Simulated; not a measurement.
Convergence study of the plane-wave cutoff for C (R-3m, 2 atoms in the cell)

```xyz
2
Lattice="0.0000 1.7924 1.7924 1.7924 0.0000 1.7924 1.7924 1.7924 0.0000" Properties=species:S:1:pos:R:3 pbc="T T T"
C      0.0289     0.0289     0.0289
C      0.8962     0.8962     0.8962
```

Method: PBE (plane waves, PAW).

Base settings: basis.ecutwfc = 420 eV; kpoints.mp_grid.grid = 12 12 12; hamiltonian.xc = pbe; hamiltonian.pseudopotentials = {kind: paw} (the program's default PAW files); scf.occupations.method = fermi_dirac; scf.occupations.width = 0.01 eV.

The second cell is the first with its lattice scaled by 0.98.

The mesh stays at the base's, so the ladder's end is converged at best in this setting alone.

The first pressure column holds the program's estimate of the finite-basis (Pulay) stress, which hides part of the cutoff error; the other is without it.

Only quantities that move along the ladder and can be compared are tabulated.

The count of work is k-points × plane waves × bands × iterations; it is no time. 

The starting cell has typed, rounded lattice constants, without a prior relaxation at this level. Its lattice was rescaled by up to half a per cent. One atom was moved a little off its site on purpose. In the base run, with a pressure of about -4 GPa the cell is away from its equilibrium volume at this level. In the base run, forces exceed 1 eV/Å.

```csv
basis.ecutwfc,free energy less the last step's (meV/atom),energy of the compressed cell less the first (meV/atom),pressure (GPa),pressure without the Pulay estimate (GPa),largest difference of a force vector from the last step's (eV/Å),count of work / last
145 eV,4834.35,78.77,38.07,-173.97,1.028,0.068
170 eV,3071.55,115.60,40.12,-148.32,0.603,0.068
190 eV,2048.91,88.19,40.92,-121.27,0.278,0.075
210 eV,1256.86,118.93,38.41,-91.27,0.020,0.075
230 eV,710.11,88.87,22.98,-63.62,0.164,0.10
250 eV,407.19,48.82,8.62,-44.29,0.198,0.13
295 eV,121.50,21.71,-4.21,-20.82,0.101,0.16
335 eV,45.47,18.39,-4.96,-11.92,0.034,0.19
380 eV,14.05,19.79,-4.17,-7.00,0.006,0.21
420 eV,3.99,20.48,-3.80,-4.85,0.000,0.26
460 eV,1.17,20.59,-3.77,-4.00,0.001,0.30
505 eV,0.71,20.57,-3.78,-3.81,0.001,0.35
565 eV,0.54,20.52,-3.81,-3.85,0.001,0.39
630 eV,0.28,20.47,-3.83,-3.87,0.000,0.47
735 eV,0.08,20.43,-3.84,-3.85,0.000,0.61
840 eV,0.06,20.43,-3.84,-3.84,0.000,0.70
1010 eV,0.00,20.43,-3.84,-3.85,0.000,1.0
```

Coarsest basis.ecutwfc that holds the forces within 0.005 eV/Å of the last step, with all finer ones: 420 eV, at 0.26 of the last step's count of work; the step before is off by 0.006 eV/Å.

Coarsest basis.ecutwfc that holds the pressure within 0.2 GPa of the last step, with all finer ones: 420 eV, at 0.26 of the last step's count of work; the step before is off by 0.33 GPa.

Coarsest basis.ecutwfc that holds the energy of the compressed cell less the first within 0.2 meV/atom of the last step, with all finer ones: 420 eV, at 0.26 of the last step's count of work; the step before is off by 0.64 meV/atom.

The energy difference between the two cells stays within 1 meV/atom of the last step's from 380 eV on, the total only from 505 eV on: much of the error is common to both cells and cancels.

At the lowest cutoff the pressure without the Pulay estimate lies 170 GPa under the last step's, the usual sign of Pulay stress in an incomplete plane-wave basis.

Keys are those of the program.
